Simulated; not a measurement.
Starting geometry of a relaxation of a model of amorphous Si₃₀N₄₂Mg₃, as a machine-learned potential (CHGNet) left it. It is a model cell: composition and starting density were chosen by hand, and all elements were melted together.

```xyz
75
Lattice="9.4340 0.0000 0.0000 0.0000 9.4340 0.0000 0.0000 0.0000 9.4340" Properties=species:S:1:pos:R:3 pbc="T T T"
Si     6.9474     5.4291     0.9933
Si     0.4596     3.0159     4.8918
Si     2.6311     1.4101     3.0122
Si     5.9118     0.6066     0.2879
Si     3.1261     0.4606     5.6809
Si     1.9786     5.9105     1.5711
Si     6.1365     6.6782     2.9915
Si     2.8334     3.0043     0.7188
Si     1.1751     2.0959     7.6656
Si     5.2908     2.6252     8.3971
Si     8.1679     7.3956     6.4729
Si     5.5882     1.9891     5.5246
Si     8.2221     0.6093     2.0833
Si     7.8988     3.0417     6.7726
Si     4.0959     9.0729     8.2654
Si     4.5458     5.2207     0.3337
Si     0.0192     3.7728     2.1082
Si     8.1991     5.2238     4.7620
Si     5.4890     8.3515     5.4884
Si     3.1229     8.3189     3.3267
Si     8.7117     7.5185     0.4874
Si     6.4221     7.1431     8.2127
Si     8.2023     2.7652     0.2147
Si     8.1213     0.4770     5.0974
Si     2.0519     7.1276     8.8174
Si     2.9414     3.2670     5.3263
Si     5.2705     4.3697     3.7723
Si     1.1611     8.5719     6.3718
Si     5.1141     1.4716     2.8498
Si     1.4618     0.2583     0.6089
N      9.2760     4.2181     3.7765
N      3.8992     0.5055     3.8256
N      0.7872     6.6903     0.5367
N      6.3425     0.5761     1.9775
N      6.3660     0.4276     5.3002
N      3.1805     6.1722     0.3117
N      8.2575     4.3765     0.9128
N      8.9688     2.5810     8.0940
N      1.6877     4.1592     1.5704
N      7.4268     6.9452     1.6873
N      8.2220     4.6089     6.3414
N      8.8891     8.9329     6.3187
N      4.1593     8.7499     6.5539
N      8.9773     6.6775     5.1242
N      8.5631     2.0990     5.4501
N      5.9902     5.6555     8.9805
N      6.4273     7.2902     6.4659
N      2.2704     6.7820     3.0213
N      8.8832     2.1652     1.7040
N      1.5168     3.4950     6.4213
N      1.7685     1.8948     9.3328
N      1.9856     0.0194     2.2512
N      1.6414     6.9936     7.1412
N      5.3816     5.1784     1.9885
N      6.6483     2.1684     9.3845
N      8.1534     7.1293     8.3001
N      5.6200     8.4495     8.9963
N      8.5934     9.4030     3.5702
N      3.8173     4.5991     4.6911
N      2.1256     8.5348     4.8924
N      1.8761     2.4012     4.1581
N      4.0908     3.7163     9.1051
N      2.5774     8.7224     9.0696
N      6.1804     2.8538     6.8933
N      5.7466     2.7024     3.9048
N      4.5149     1.1748     8.8066
N      3.9236     2.0207     5.9805
N      9.0954     9.1964     0.7477
N      6.6342     5.4064     4.0621
N      3.7462     2.2545     2.0028
N      4.9431     7.6289     3.8685
N      1.7428     0.7240     6.7832
Mg     2.8168     6.3812     5.1128
Mg     0.4856     5.2502     7.1911
Mg     0.4339     7.8411     3.6376
```

Level of theory: PBE, scalar-relativistic without spin-orbit coupling (plane waves to 420 eV, PAW). Sampling: the zone centre alone; Fermi-Dirac width 0.02 eV; no spin polarisation. The cell may change its shape at fixed volume.

Cut-offs for bonds: Si-Si 2.60 Å, Si-N 2.32 Å, Si-Mg 2.82 Å, N-N 1.70 Å, N-Mg 2.54 Å, Mg-Mg 3.19 Å. Two cations that share two anions don't count as bonded, nor two that share one unless they lie closer than Si-Si 2.38 Å, Si-Mg 2.74 Å, Mg-Mg 3.10 Å.

### Question
What does the relaxation do?

### Answer
The energy falls by 25 meV/atom in 12 steps, and the largest force component goes from 0.78 to 0.019 eV/Å. Self-consistency was reached. Stress components of up to 1.8 GPa stay. Mean coordination at one set of cut-offs (metal atoms count anions alone where O, N, F or Cl are present): Si 4.07 to 4.10, N 3.17 to 3.24, Mg 3.67 to 4.33.

### Question
Which 12 atoms move most, and how (Å, apart from the cell's own change and a common shift)?

### Answer

```csv
atom,dx,dy,dz
N41,0.15,-0.22,-0.05
Mg73,0.21,0.08,-0.09
Si2,-0.08,0.13,0.11
Mg74,0.00,0.12,-0.12
Si20,-0.10,0.09,-0.04
N38,-0.06,-0.12,0.04
Si14,0.00,-0.13,0.03
N50,0.03,0.01,0.12
N55,-0.09,0.03,0.07
N44,-0.01,-0.11,0.03
Si23,-0.07,-0.05,0.06
N36,0.01,0.01,-0.10
```
